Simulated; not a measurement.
Structures of equal composition on the (100) surface of rock-salt TiN: Ru on all Ti sites of the second plane; Ru on all Ti sites of the top plane. The slabs share one bottom face, and each structure is named by its start. These are constructed structures in small cells; real faces may alloy, dewet or reconstruct in larger ones, and not all known structures of the face are among them. Slabs of about 10 Å with all that they carry, Fermi-Dirac smearing of 0.1 eV. Bottom of the slabs: a bare face, its two planes held. Relaxed from the named starts with such symmetry as they have, on meshes of like density; energies extrapolated to zero smearing; no spin-orbit coupling, no U. Spin-polarised runs, if any, are marked in brackets, and their order is one that fits the cell; the others ran without spin.

Host crystal: rock-salt TiN, a metal or without a clear band gap (PBE).

The numbers are results of r2SCAN, at the PBE geometry (plane waves to 500 eV, PAW), not measurements.

Q: Rank these by energy per 1x1 cell (lowest first), as r2SCAN, at the PBE geometry gives it.

A: Ru on all Ti sites of the second plane (0.000 eV), Ru on all Ti sites of the top plane (0.723 eV)
